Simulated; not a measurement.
Electronic density of states of amorphous Si24O12C12N20H8, density 2.30 g/cm³, on a 2×2×2 Γ-centred mesh with a Gaussian width of 0.1 eV; energies count from the Fermi level, whose place inside the gap is arbitrary. Cell and mesh are small, so fine structure isn't converged. Calculation: PBE, scalar-relativistic without spin-orbit coupling (plane waves to 420 eV, PAW). Sampling: a 2×2×2 Γ-centred mesh; Fermi-Dirac width 0.02 eV; no spin polarisation.

The cell was made by melting and quenching with the CHGNet potential and then relaxed with DFT. O and N atoms were pushed apart under 1.9 Å during the dynamics, to hinder bonds among them. The hot cell started wider than the set density and was brought back towards it in steps. It is the lowest in DFT energy of 2 quenches. It is a model cell: composition and starting density were chosen by hand, and all elements were melted together. No dispersion term was used. Its density started from a set value of 2.30 and ended at 2.30 g/cm³. The simulated quench (nominally 710 K/ps over its main leg) is rapid and tends to freeze in more defects than a deposited or slowly cooled glass has. One small periodic cell is one sample of the glass; other quenches scatter about these values. The volume was held where the preparation left it, at a PBE pressure of 2.0 GPa. Stress components on the final sampling reach 2.8 GPa. On a 2×2×2 Γ-centred mesh force components of up to 0.19 eV/Å stay, since the relaxation ran on the zone centre alone.

(E - EF (eV), states/(eV atom)): (-12.00, 0.14); (-11.90, 0.16); (-11.80, 0.15); (-11.70, 0.12); (-11.60, 0.08); (-11.50, 0.10); (-11.40, 0.19); (-11.30, 0.23); (-11.20, 0.28); (-11.10, 0.22); (-11.00, 0.12); (-10.90, 0.14); (-10.80, 0.16); (-10.70, 0.19); (-10.60, 0.16); (-10.50, 0.13); (-10.40, 0.14); (-10.30, 0.17); (-10.20, 0.24); (-10.10, 0.26); (-10.00, 0.21); (-9.90, 0.21); (-9.80, 0.25); (-9.70, 0.26); (-9.60, 0.23); (-9.50, 0.24); (-9.40, 0.25); (-9.30, 0.29); (-9.20, 0.32); (-9.10, 0.27); (-9.00, 0.22); (-8.90, 0.23); (-8.80, 0.28); (-8.70, 0.29); (-8.60, 0.29); (-8.50, 0.31); (-8.40, 0.32); (-8.30, 0.30); (-8.20, 0.28); (-8.10, 0.30); (-8.00, 0.32); (-7.90, 0.35); (-7.80, 0.31); (-7.70, 0.30); (-7.60, 0.34); (-7.50, 0.28); (-7.40, 0.24); (-7.30, 0.33); (-7.20, 0.40); (-7.10, 0.37); (-7.00, 0.33); (-6.90, 0.32); (-6.80, 0.34); (-6.70, 0.41); (-6.60, 0.44); (-6.50, 0.41); (-6.40, 0.44); (-6.30, 0.39); (-6.20, 0.36); (-6.10, 0.39); (-6.00, 0.48); (-5.90, 0.49); (-5.80, 0.48); (-5.70, 0.50); (-5.60, 0.49); (-5.50, 0.53); (-5.40, 0.48); (-5.30, 0.44); (-5.20, 0.47); (-5.10, 0.44); (-5.00, 0.45); (-4.90, 0.54); (-4.80, 0.55); (-4.70, 0.48); (-4.60, 0.47); (-4.50, 0.47); (-4.40, 0.40); (-4.30, 0.37); (-4.20, 0.34); (-4.10, 0.31); (-4.00, 0.29); (-3.90, 0.28); (-3.80, 0.32); (-3.70, 0.34); (-3.60, 0.29); (-3.50, 0.25); (-3.40, 0.27); (-3.30, 0.26); (-3.20, 0.26); (-3.10, 0.32); (-3.00, 0.34); (-2.90, 0.29); (-2.80, 0.18); (-2.70, 0.15); (-2.60, 0.13); (-2.50, 0.19); (-2.40, 0.21); (-2.30, 0.10); (-2.20, 0.08); (-2.10, 0.16); (-2.00, 0.20); (-1.90, 0.24); (-1.80, 0.25); (-1.70, 0.17); (-1.60, 0.17); (-1.50, 0.17); (-1.40, 0.17); (-1.30, 0.15); (-1.20, 0.07); (-1.10, 0.07); (-1.00, 0.16); (-0.90, 0.17); (-0.80, 0.11); (-0.70, 0.02); (-0.60, 0.02); (-0.50, 0.09); (-0.40, 0.15); (-0.30, 0.15); (-0.20, 0.10); (-0.10, 0.02); (0.00, 0.00); (0.10, 0.03); (0.20, 0.13); (0.30, 0.10); (0.40, 0.07); (0.50, 0.12); (0.60, 0.08); (0.70, 0.10); (0.80, 0.16); (0.90, 0.16); (1.00, 0.10); (1.10, 0.10); (1.20, 0.13); (1.30, 0.11); (1.40, 0.13); (1.50, 0.05); (1.60, 0.04); (1.70, 0.13); (1.80, 0.14); (1.90, 0.15); (2.00, 0.13); (2.10, 0.09); (2.20, 0.11); (2.30, 0.14); (2.40, 0.14); (2.50, 0.18); (2.60, 0.30); (2.70, 0.32); (2.80, 0.28); (2.90, 0.25); (3.00, 0.21); (3.10, 0.22); (3.20, 0.25); (3.30, 0.26); (3.40, 0.27); (3.50, 0.30); (3.60, 0.30); (3.70, 0.28); (3.80, 0.30); (3.90, 0.29)

The gap on this mesh is 0.42 eV; the broadening fills part of it in the curve.
